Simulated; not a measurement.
For WO₃ (Pbcm, No. 57, 16 atoms in the cell; start mp-2486616; a measured phase of this formula has another space group), LDA (plane waves, PAW) gives:

| Item | Value |
|---|---|
| cohesive energy | 7.87 eV/atom |
| band gap | 1.09 eV |

Question: What does PBEsol (PAW) give for the same quantities?

Answer: 
- cohesive energy: 7.04 eV/atom (shrinks by 0.83 eV/atom)
- band gap: 1.19 eV (rises by 0.10 eV)

Changes are worked out from the printed values.

Unless a cell is named, each level is at its own relaxed cell (LDA 13.57, PBEsol 13.90 Å³/atom).

Levels without +SOC leave out spin–orbit coupling, which shifts energies and cells of such heavy elements.

Spin–orbit coupling is included only where a level's name says +SOC; with heavier elements it mostly lowers gaps and can invert bands. Density-functional gaps are differences of (generalised) Kohn–Sham levels.

Caveats: the relaxation could not lower the start's symmetry, so the cell can be a saddle point above a distorted one (LDA, PBEsol). The program's density-functional and Hartree–Fock values are scalar-relativistic unless marked +SOC, with PAW data made under PBE.

A start named mp-… is a Materials Project structure, which need not be a measured phase.
